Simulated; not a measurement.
## Nb2CS2 (P-3m1, No. 164, 5 atoms in the cell; start mp-5745)

The numbers are results of PBE-D3(BJ) (plane waves, PAW), not measurements.

Cell: relaxed at this level.

* **interlayer binding energy**: 38.5 meV/Å²
* **layer repeat distance**: 8.451 Å

Note: the relaxation could not lower the start's symmetry, so the cell can be a saddle point above a distorted one.

Computed values are for the static lattice.

Computing time: around 2.3 core-minutes (rough).

A start named mp-… is a Materials Project structure, which need not be a measured phase.
